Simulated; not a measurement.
Functionals compared on N on the 1x1 (111) surface of ScAl3 (cut with top plane 3 Al + Sc), one in a 1x1 cell, started at the site 'hollow Al-Al-Sc over Al at depth 2.5 Å', in the program (plane waves, PAW). The structure was relaxed with PBE; the other rows are single points on it, each with its references at the same level. Cutoff 420 eV (500 eV for r2SCAN).

Host crystal: ScAl3, a metal or without a clear band gap (PBE).

Set-up: 17 atoms, 7.4 Å thick at the start under the adsorbate (thin: gaps and levels are the slab's own); mesh 6x6x1; 0.1 eV smearing; dipole correction on; 8 atoms held, the rest relaxed; symmetry of the start imposed; no spin, no spin-orbit, no U, no dispersion correction. At the end it is bonded to 2 Al + Sc. In PBE it is, or lies within 0.03 eV of, the lowest of the starts that converged. These notes are the PBE run's. Adsorption energies are against ½ N2(g). A negative adsorption energy means that the adsorbate is more stable on the surface than in its reference.

| functional | adsorption energy (eV) | work function of the top face (eV) | change of the work function (eV) | rough cost of the single point |
|---|---|---|---|---|
| PBE | -1.06 | 4.72 | 0.48 | – |
| RPBE | -0.81 | 4.61 | 0.45 | roughly 30 core-seconds |
| r2SCAN | [?] | [?] | [?] | around 70 core-seconds (rough) |

Task: Fill in the missing entries.

Result: 
- r2SCAN, adsorption energy (eV): -1.30
- r2SCAN, work function of the top face (eV): 4.81
- r2SCAN, change of the work function (eV): 0.49

The program is an electronic-structure code.
